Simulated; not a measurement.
Neutral impurities on the In site of metastable zinc-blende InN: relaxed bond lengths against the impurity's covalent radius (Cordero's table). These are PBE, PAW (plane waves to 420 eV) values and carry that method's errors. Cell and caveats: 64-site cell; 2×2×2 shifted k-points; no spin–orbit coupling; no Hubbard U; not converged in cell size.

```tsv
impurity	x: covalent radius (Å)	y: mean distance to the nearest shell of neighbours (Å)
Al	1.21	1.96
Ga	1.22	2.02
Li	1.28	2.18
Eu	1.98	2.29
Gd	1.96	?
```

Fit a straight line to the 4 complete rows and predict the last.

Means: x = 1.422, y = 2.112; Sxx = 0.417, Sxy = 0.140. Slope 0.140 / 0.417 = 0.34, intercept 2.112 − 0.34 × 1.422 = 1.63 Å; the rows scatter by 0.10 Å about the line, and R² = 0.70, a weak trend. Prediction: 1.63 + 0.34 × 1.96 = 2.30 Å. The calculation gave 2.27 Å, 0.03 Å below the line, within its scatter.
